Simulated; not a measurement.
Start from Ru in the hcp (Mg type) structure (space group P6_3/mmc, No. 194; a = 2.7219 Å, c = 4.2940 Å; relaxed with 0.1 eV smearing). Axes: x lies along a and z along c of the hexagonal cell.

Computed with PBE (PAW; 420 eV plane waves; scalar-relativistic without spin-orbit coupling).

Before the change:

```
Property                         Value
-----------------------------  -------
Pressure                       0.0 GPa
Shortest interatomic distance  2.661 Å
```

Perturbation: the cell is stretched by 3.00 % along x with no lateral relaxation, atoms relaxed at fixed cell.

Question: What does the calculation give for the pressure and shortest interatomic distance after the change?

Answer: The pressure (mean of the normal stresses, compression positive) goes from zero to -8.1 GPa; the shortest interatomic distance grows by 0.0058 Å, from 2.661 Å to 2.666 Å.

The cells carry an imposed strain or load. Stability against distortions was not tested. The final runs are not spin-polarised.
